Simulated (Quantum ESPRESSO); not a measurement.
**Short convergence ladders for a (001) slab of Zr (cut from a parent of space group no. 194; 4 atoms in the cell)**

```
Zr
1.0
    3.24615     0.00000     0.00000
   -1.62308     2.81125     0.00000
    0.00000     0.00000    21.76362
Zr
4
Cartesian
  1.62308   0.93708   7.00001
  0.00000   1.87417   9.58785
  1.62308   0.93708  12.17576
  0.00000   1.87417  14.76361
```

Base method: PBE, PseudoDojo standard norm-conserving (PBE) pseudopotentials (plane waves; Quantum ESPRESSO 7.5).

Base settings: ecutwfc = 70 Ry; occupations = smearing; smearing = gaussian; degauss = 0.0073499 Ry; mixing_mode = local-TF; potentials = {Zr: Zr.upf}; K_POINTS = automatic 5 5 1 0 0 0; conv_thr = 1e-10 Ry; mixing_beta = 0.3.

The count of work is k-points × plane waves × bands × iterations; it is no time. Core times come from one kind of shared machine, to one figure; runs under 30 s give none.

**The vacuum**

The mesh stays at the base's, so the ladder's end is converged at best in this setting alone.

Only quantities that move along the ladder and can be compared are tabulated.

```csv
vacuum between outermost atoms (Å),free energy less the last step's (meV/atom),largest difference of a force vector from the last step's (eV/Å),count of work / last,core time / last (rough)
3.0,-379.23,1.164,0.10,–
5.0,-59.29,0.462,0.17,0.2
7.0,-4.99,0.090,0.18,0.2
14.0,0.07,0.000,0.37,0.5
30.0,0.00,0.000,1.0,1
```

Smallest vacuum between outermost atoms (Å) that holds the free energy within 1 meV/atom of the last step, with all finer ones: 14.0, at 0.37 of the last step's count of work; the step before is off by 5.0 meV/atom.

Smallest vacuum between outermost atoms (Å) that holds the forces within 0.005 eV/Å of the last step, with all finer ones: 14.0, at 0.37 of the last step's count of work; the step before is off by 0.090 eV/Å.

**The k-point mesh**

Only quantities that move along the ladder and can be compared are tabulated.

```tsv
K_POINTS	free energy less the last step's (meV/atom)	largest difference of a force vector from the last step's (eV/Å)	count of work / last	core time / last (rough)
automatic 2 2 1 0 0 0	-696.66	2.019	0.083	0.2
automatic 4 4 1 0 0 0	6.75	0.211	0.13	0.2
automatic 5 5 1 0 0 0	-25.72	0.018	0.19	0.3
automatic 16 16 1 0 0 0	0.00	0.000	1.0	1
```

Coarsest K_POINTS that holds the free energy within 5 meV/atom: not settled: the last two steps still differ by 26 meV/atom, over half the tolerance, so the ladder does not show it.

Coarsest K_POINTS that holds the forces within 0.02 eV/Å: not settled: the last two steps still differ by 0.018 eV/Å, over half the tolerance, so the ladder does not show it.

**The plane-wave cutoff**

The mesh stays at the base's, so the ladder's end is converged at best in this setting alone.

Only quantities that move along the ladder and can be compared are tabulated.

| ecutwfc | free energy less the last step's (meV/atom) | count of work / last | core time / last (rough) |
|---|---|---|---|
| 35 Ry | 1126.04 | 0.11 | 0.09 |
| 49 Ry | 68.18 | 0.17 | 0.2 |
| 70 Ry | 0.83 | 0.33 | 0.3 |
| 140 Ry | 0.00 | 1.0 | 1 |

Coarsest ecutwfc that holds the free energy within 2 meV/atom of the last step, with all finer ones: 70 Ry, at 0.33 of the last step's count of work and about 0.3 of the last step's time; the step before is off by 68 meV/atom.

On the base run: the starting cell has typed, rounded lattice constants, without a prior relaxation at this level. The slab is cut from that crystal, and its faces are unrelaxed. Its lattice was rescaled by up to half a per cent. Without a gap this mesh is coarse (it stands for a supercell whose shortest in-plane vector is 16 Å).
